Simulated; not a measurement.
## K: alloy series

The parent structure is K in the bcc (W type) structure (space group Im-3m, No. 229).

```
CELL_PARAMETERS angstrom
     -2.67207     2.67207     2.67207
      2.67207    -2.67207     2.67207
      2.67207     2.67207    -2.67207
ATOMIC_POSITIONS crystal
  K  0.00000 0.00000 0.00000
```

The other end (x = 1) is Li in the bcc (W type) structure (space group Im-3m, No. 229): 21.03 Å³/atom, gap zero.

Li replaces a fraction x of K; each row is one arrangement (x, atoms in the cell, starting space group or random), fully relaxed.

Level of theory: r2SCAN, spin-orbit coupling left out.

```tsv
Li fraction x	volume per atom (Å³/atom)
0	76.314
0.333 (I4/mmm, 3 atoms)	?
0.667 (I4/mmm, 3 atoms)	36.987
0.667 (P-3m1, 3 atoms)	36.642
1	21.026
```

Problem. Fit V(x) = (1 − x) V(0) + x V(1) − b x(1 − x) with the ends held (b = 0 is Vegard's rule) to the rows shown and predict the withheld row.

Solution. Least squares on the printed values gives b = 11.81 Å³/atom, against 57.903 Å³/atom from the straight line alone (largest residual 0.172 Å³/atom); this predicts 55.281 Å³/atom, and the run gives 56.698 Å³/atom, 1.417 higher.

Each cell is one ordered arrangement of few atoms, which overstates ordering effects compared with a random alloy. Whether these cells are dynamically stable was not tested.
